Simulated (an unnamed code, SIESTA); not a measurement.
**One structure in several programs: MgCd₂ (Cmcm, 6 atoms in the cell)**

Self-consistent single point.

```
CELL_PARAMETERS angstrom
      1.64097    -8.04943     0.00000
      1.64097     8.04943     0.00000
      0.00000     0.00000     5.14202
ATOMIC_POSITIONS crystal
  Mg 0.11010 0.88990 0.25000
  Mg 0.88990 0.11010 0.75000
  Cd 0.44529 0.55471 0.25000
  Cd 0.55471 0.44529 0.75000
  Cd 0.77796 0.22204 0.25000
  Cd 0.22204 0.77796 0.75000
```

Shared settings, as the unnamed code writes them: kpoints.mp_grid.grid = 6 6 4; scf.occupations.method = fermi_dirac; scf.occupations.width = 0.0073 Ry. Potentials and cutoffs stand in the table.

```csv
code,model,pressure (GPa),largest force (eV/Å),cutoff
unnamed code,"PBEsol, PAW files made with PBE",-4.00,0.031,30.9 Ry
SIESTA,"GGA PBEsol, numerical atomic orbitals DZP, PseudoDojo PBEsol standard norm-conserving potentials (rewritten from UPF to PSML)",-8.71,0.110,grid 350 Ry
```

The spread over the programs that give each value: pressure within 4.71 GPa; largest force within 0.079 eV/Å.

SIESTA uses small atom-centred bases, whose incompleteness enters pressures, forces and empty levels differently from a plane-wave cutoff. The unnamed code's pressure is given at a fixed set of plane waves, as the other plane-wave codes print theirs.

On the base mesh (5 5 3) the same programs gave: the unnamed code pressure -3.86 GPa, largest force 0.030 eV/Å; SIESTA pressure -8.54 GPa, largest force 0.148 eV/Å. The forces are not converged with the mesh: in the unnamed code the force on Mg even changes sign between the two meshes, so the spread in the largest force is only rough.

The starting cell comes from a database of computed structures (which also holds hypothetical and non-ambient phases and stackings), without a prior relaxation at this level. Its lattice was rescaled by a random factor within 2.5 % of one.

Left out of this page: CP2K (on another mesh); Elk (not drawn, or without a comparable value).

Keys are those of the unnamed code.
